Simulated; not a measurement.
# TlBr, response to strain

Base system: TlBr in the CsCl type structure (space group Pm-3m, No. 221).

```
TlBr
1.0
    3.83953     0.00000     0.00000
    0.00000     3.83953     0.00000
    0.00000     0.00000     3.83953
Tl Br
1 1
Direct
  0.00000   0.00000   0.00000
  0.50000   0.50000   0.50000
```

Cartesian axes are those of the cell as printed.

Strains are applied to the cell and any free atomic positions relax; under biaxial strain the out-of-plane vector relaxes too.

Calculations: LDA, PAW, 420 eV (no spin-orbit coupling).

```csv
case,out-of-plane strain,band gap,electron mass
base,–,1.37 eV,"0.12 mₑ along k, 0.19 mₑ across (at X)"
"biaxial strain −3.00 %, plane normal [001], relaxed out of plane",+3.22 %,0.99 eV,–
"biaxial strain −2.50 %, plane normal [001], relaxed out of plane",+2.64 %,1.05 eV,–
"biaxial strain −1.50 %, plane normal [001], relaxed out of plane",+1.55 %,1.18 eV,"0.11 mₑ along k, 0.18 mₑ across (at X)"
"biaxial strain −1.00 %, plane normal [001], relaxed out of plane",+1.01 %,1.24 eV,"0.11 mₑ along k, 0.18 mₑ across (at X)"
"biaxial strain +0.50 %, plane normal [001], relaxed out of plane",-0.51 %,1.33 eV,"0.11 mₑ along k, 0.19 mₑ across (at X)"
"biaxial strain +1.00 %, plane normal [001], relaxed out of plane",-0.99 %,1.29 eV,"0.11 mₑ along k, 0.19 mₑ across (at X)"
"biaxial strain +2.00 %, plane normal [001], relaxed out of plane",-1.89 %,1.24 eV,"0.11 mₑ along k, 0.19 mₑ across (at X)"
"biaxial strain +2.50 %, plane normal [001], relaxed out of plane",-2.32 %,1.21 eV,"0.11 mₑ along k, 0.19 mₑ across (at X)"
"biaxial strain +3.00 %, plane normal [001], relaxed out of plane",-2.70 %,1.19 eV,"0.11 mₑ along k, 0.19 mₑ across (at X)"
```

With Tl present, leaving out spin-orbit coupling can change the band edges. Masses are band curvatures over ±0.01 Å⁻¹ around the edge. Along k means along the line from Γ to the band edge. Whether these cells are dynamically stable was not tested.
